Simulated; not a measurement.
Given:

```yaml
crystal:
  lattice:
    - [0.00000, 2.81553, 2.85520]
    - [2.81553, 0.00000, 2.85520]
    - [2.81553, 2.81553, 0.00000]
  atoms:
    - { symbol: Ge, position: [0.50000, 0.50000, 0.50000] }
    - { symbol: Ge, position: [0.75000, 0.75000, 0.75000] }
```

Calculation: PBEsol, rigid bands (plane waves, PAW, scalar-relativistic). Condition of this run: biaxial stress xx = yy = 1 GPa (compression positive) (the target of the relaxation). Geometry: cell and atoms relaxed with PBEsol, then loaded as said.

Q: Is this a good metal at this level?

A: No gap shows at this level, but r2SCAN opens one on the same cell, so the missing gap may be the functional's error (that test had no spin-orbit coupling). N(E_F) = 0.0065 states/eV a cell at 300 K and the Drude plasma energy along the best axis is 0.21 eV, against 9 to 13 eV for Cu, Ag and Al at such levels.

Spin-orbit coupling is left out; it can open or close a small gap.
